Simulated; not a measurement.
How far PBE-D3(BJ) and PBEsol-D3(BJ) part for SnS, one layer a cell, next layer shifted by [1/2, 1/2], start Imm2

Consider SnS in the GeS type structure (space group Pnma, No. 62; a = 11.1555 Å, b = 3.9999 Å, c = 4.2608 Å).

(Cell as relaxed with PBE-D3(BJ).)

Levels (PAW, earlier PAW set): PBE-D3(BJ) (420 eV, no SOC); PBEsol-D3(BJ) (420 eV, scalar-relativistic without spin-orbit coupling).

Each level relaxes its own structure.

```json
[
 {"base": "volume per atom", "PBE-D3(BJ)": "23.77 Å³", "PBEsol-D3(BJ)": "22.17 Å³"},
 {"base": "band gap", "PBE-D3(BJ)": "0.70 eV", "PBEsol-D3(BJ)": "0.30 eV"}
]
```

Perturbation: the layers are restacked (one layer a cell, next layer shifted by [1/2, 1/2], start Imm2; a/√3 is a third of the long diagonal of a hexagonal layer's cell, and shifts in brackets are in units of the in-plane vectors) and relaxed. At both levels the cell ends in the tetragonal space group I4/mmm: the layers lose their GeS-type distortion, so the energy is not that of restacking alone.

```json
[
 {"quantity": "energy relative to the base (σ→0) (to 0.01 eV only: unlike meshes or grids)", "PBE-D3(BJ)": "+0.07 eV/atom", "PBEsol-D3(BJ)": "(withheld)"},
 {"quantity": "shortest interatomic distance", "PBE-D3(BJ)": "2.608 Å", "PBEsol-D3(BJ)": "(withheld)"}
]
```

Task: What does PBEsol-D3(BJ) give?

Result: 
- energy relative to the base (σ→0) (to 0.01 eV only: unlike meshes or grids), PBEsol-D3(BJ): +0.09 eV/atom
- shortest interatomic distance, PBEsol-D3(BJ): 2.606 Å

PBE-D3(BJ)'s energy relative to the base lies 0.02 eV/atom below PBEsol-D3(BJ)'s. Neither level is exact; PBEsol-D3(BJ) is the comparison here, not a measurement.

Stability against distortions was not tested. The final runs are not spin-polarised. The program warned that a D3 coordination switch lies within reach, so dispersion energies are less smooth here. The zero or small gap of SnS can change with the level of theory.
